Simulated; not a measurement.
hcp (Mg type) Re; conventional cell a = b = 2.7748 Å, c = 4.4845 Å, α = β = 90.00°, γ = 120.00°.

Spin-orbit coupling is not included.

### Question
What linear thermal expansion coefficients do quasi-harmonic approximation on the program, PBE functional, plane-wave PAW give at 250 K, and what isobaric heat capacity per mole of formula units and Grüneisen parameter?

### Answer
α in the basal plane = 8.3 × 10⁻⁶ K⁻¹; α along c = 2.0 × 10⁻⁶ K⁻¹; C_P = 24.5 J/(mol K); γ = 2.46. Whether this phase is the stable one at each condition was not tested.
